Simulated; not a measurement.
Functionals compared on a constructed model of the (111) surface of fcc Cu, a pseudomorphic layer of Ag in the host's stacking (bottom of the slab: a bare face, its two planes held), in the program (plane waves, PAW). The structure was relaxed with PBE; the other rows are single points on it. Cutoff 420 eV (500 eV for r2SCAN).

Model: 7-atom slab, 13.0 Å thick at the start with caps and adatoms (thin: gaps and levels are the slab's own), 17x17x1 mesh, Fermi-Dirac 0.1 eV, dipole correction, 2 atoms held, the rest relaxed; start symmetry kept, larger cells not searched; no spin, no spin-orbit, no U. In PBE it is, or lies within 0.01 eV a 1x1 cell of, the lowest of the 2 structures of its composition computed so far; subsurface sites and larger cells were not tried. These notes are the PBE run's.

| functional | work function of the top face (eV) | rough cost of the single point |
|---|---|---|
| PBE | 4.74 | – |
| RPBE | [?] | around 23 core-seconds (rough) |
| r2SCAN | 4.75 | about 50 core-seconds (a rough figure) |

**Question.** Some entries are withheld; supply them.

**Answer.** 
- RPBE, work function of the top face (eV): 4.55

The program is a code for electronic structure.
